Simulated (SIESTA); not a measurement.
Worked example: self-consistent single point of HgTe (F-43m, 2 atoms in the cell) in SIESTA.

Level of theory: GGA PBE with spin-orbit coupling, numerical atomic orbitals DZP, PseudoDojo PBE fully relativistic norm-conserving potentials (rewritten from UPF to PSML) run with SIESTA 5.4.2.

```yaml
crystal:
  lattice:
    - [0.00000, 3.34526, 3.34526]
    - [3.34526, 0.00000, 3.34526]
    - [3.34526, 3.34526, 0.00000]
  atoms:
    - { symbol: Hg, position: [0.00000, 0.00000, 0.00000] }
    - { symbol: Te, position: [0.25000, 0.25000, 0.25000] }
```

Reference input (self-consistent single point, DFT, GGA PBE, numerical atomic orbitals DZP, PseudoDojo PBE standard norm-conserving potentials (rewritten from UPF to PSML)): XC.functional = GGA; XC.authors = PBE; potentials = PseudoDojo PBE standard; PAO.BasisSize = DZP; PAO.EnergyShift = 0.005 Ry; MeshCutoff = 300 Ry; kgrid.MonkhorstPack = 7 7 7; OccupationFunction = MP; OccupationMPOrder = 0; ElectronicTemperature = 2320.9 K; MaxSCFIterations = 150; SCF.Mixer.Method = Broyden. This run's input differs from it in these lines:

```diff
@@ -1,2 +1,2 @@
-# files in the folder: Hg.psml Te.psml (PseudoDojo PBE standard)
+# files in the folder: Hg.psml Te.psml (PseudoDojo PBE fully relativistic)
 SystemName  HgTe
@@ -35,2 +35,7 @@
 ElectronicTemperature        2320.9 K
+Spin                         spin-orbit
+%block DM.InitSpin
+  1 0.00 0.00 0.00
+  2 0.00 0.00 0.00
+%endblock DM.InitSpin
```

Output (repeated stretches shortened):

```
        iscf     Eharris(eV)        E_KS(eV)     FreeEng(eV)     dDmax    Ef(eV) dHmax(eV)
   scf:    1    -7314.241040    -7358.611227    -7358.623387  0.510984 -0.499320 36.961083
     spin moment: {S} , |S| = {   -0.00000    0.00000    0.00000 }     0.00000
   scf:    2    -7399.826321    -7382.972292    -7382.973355  0.293429 -2.277175 12.725642
     spin moment: {S} , |S| = {   -0.00000   -0.00000   -0.00000 }     0.00000
   scf:    3    -7387.188987    -7385.391282    -7385.392501  0.252981 -2.625147  3.360836
     spin moment: {S} , |S| = {    0.00000   -0.00000   -0.00000 }     0.00000
   [... lines left out ...]
     spin moment: {S} , |S| = {    0.00000   -0.00000   -0.00000 }     0.00000
   scf:    8    -7385.529100    -7385.535278    -7385.536501  0.003790 -2.956649  0.008625
     spin moment: {S} , |S| = {   -0.00000    0.00000    0.00000 }     0.00000
   scf:    9    -7385.534929    -7385.535280    -7385.536503  0.000214 -2.956277  0.001246
     spin moment: {S} , |S| = {    0.00000   -0.00000   -0.00000 }     0.00000
   scf:   10    -7385.535305    -7385.535280    -7385.536503  0.000024 -2.956305  0.000929
     spin moment: {S} , |S| = {    0.00000   -0.00000    0.00000 }     0.00000
SCF Convergence by DM+H criterion
max |DM_out - DM_in|         :     0.0000240539
max |H_out - H_in|      (eV) :     0.0009286440
SCF cycle converged after 10 iterations

Using DM_out to compute the final energy and forces

siesta: E_KS(eV) =            -7385.5353

siesta: E_KS - E_eggbox =     -7385.5353

siesta: Atomic forces (eV/Ang):
     1   -0.000041   -0.000041   -0.000041
     2    0.000040    0.000040    0.000040
   Tot   -0.000001   -0.000001   -0.000001
   Max    0.000041
   Res    0.000041    sqrt( Sum f_i^2 / 3N )
   Max    0.000041    constrained

Stress tensor Voigt[x,y,z,yz,xz,xy] (kbar):       30.14       30.14       30.14       -0.20       -0.20       -0.20
(Free)E + p*V (eV/cell)    -7386.9449
Target enthalpy (eV/cell)    -7385.5365

siesta: Program's energy decomposition (eV):
siesta: Enl(+so)=      -635.880163
   [... lines left out ...]
siesta: FreeEng =     -7385.536503
   [... lines left out ...]
siesta:     0.018811   -0.000126   -0.000126
siesta:    -0.000126    0.018811   -0.000126
siesta:    -0.000126   -0.000126    0.018811

siesta: Cell volume =         74.871832 Ang**3

siesta: Pressure (static):
siesta:                Solid            Molecule  Units
siesta:          -0.00020487         -0.00020488  Ry/Bohr**3
siesta:          -0.01881056         -0.01881147  eV/Ang**3
siesta:         -30.13784680        -30.13930206  kBar
```

The run converged in 10 iterations. Against the reference run the pressure goes from -1.34 to -3.01 GPa. This is not the effect of spin-orbit coupling alone: the potentials were swapped as well, and with them the orbitals generated from them, and a small basis such as DZP can shift the pressure noticeably. The full log also holds: “initDM: WARNING: atom 1 has a closed-shell and cannot be polarized”.

The starting cell comes from a database of computed structures (which also holds hypothetical and non-ambient phases and stackings), without a prior relaxation at this level. Its lattice was rescaled by a random factor within 2.5 % of one. Values carry the incompleteness of an atom-centred basis. With a pressure of about -3 GPa the cell is away from its equilibrium volume at this level. The run gives no clean gap (levels at the Fermi energy touch, overlap or are partly filled at this smearing), which alone does not show that the compound is a metal.
